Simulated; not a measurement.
```
CELL_PARAMETERS angstrom
      3.05780     0.00000     0.00000
     -1.52890     2.64813     0.00000
      0.00000     0.00000    14.98375
ATOMIC_POSITIONS crystal
  Li 0.00000 0.00000 0.00000
  Li 0.66667 0.33333 0.16670
  Li 0.33333 0.66667 0.33330
  Li 0.00000 0.00000 0.50000
  Li 0.33333 0.66667 0.66670
  Li 0.66667 0.33333 0.83330
```

These are PBE (plane waves to 420 eV, PAW) values and carry that method's errors. No spin–orbit coupling. Its k-point mesh 27×27×8, Fermi–Dirac width 0.1 eV.

Which polytype is this, and how does it compare with the cubic form?

Li 6H (hcchcc), stacking ACBABC, hexagonality 33 %, space group P6_3/mmc (a stacking that need not occur in nature); 0 meV/atom against 3C, layer spacing over a = 0.8167 (ideal 0.8165).
